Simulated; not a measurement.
An input (PBEsol, PAW, 420 eV (spin-orbit coupling left out)):

Input:
```yaml
crystal:
  lattice:
    - [2.9749914812, -0.0024874511, -0.028093565]
    - [-0.0024874511, 2.8740302318, -0.0317515813]
    - [-0.0323876194, -0.0366047574, 3.4860549124]
  atoms:
    - { symbol: Ti, position: [0.5, 0.5, 0.5] }
    - { symbol: Rh, position: [0, 0, 0] }
basis: { ecutwfc: 420, ecutrho_ratio: 4, xc_grid: 2, fft_grid_basis: typed }
kpoints: { mp_grid: { grid: [20, 20, 17] } }
hamiltonian:
  xc: pbesol
  dispersion: none
  pseudopotentials: { kind: paw }
scf: { occupations: { method: fermi_dirac, width: 0.1 }, convergence: { dr2_threshold: 0.0000000002 } }
relax: { f_tol: 0.005, max_steps: 50 }
output: { forces: true, stress: true }
checkpoint: { write: state.ck, write_every: 1000 }
```

Which symmetry and how many k-points will the program report, and about how many plane waves at Γ?

Space group P-1 (ITA 2) with 2 operations, k-points 3402 of 6800, and 577 plane waves at Γ.

And the final pressure?

-5.99 GPa (compression positive).

The cells carry an imposed strain or load. Whether these cells are dynamically stable was not tested. The final runs are not spin-polarised. The cell was made from TiRh (space group P4/mmm, No. 123) by this change: strain tensor (xx, yy, zz, yz, xz, xy) = (+1.66, −1.79, +3.33, −1.09, −0.96, −0.09) %.
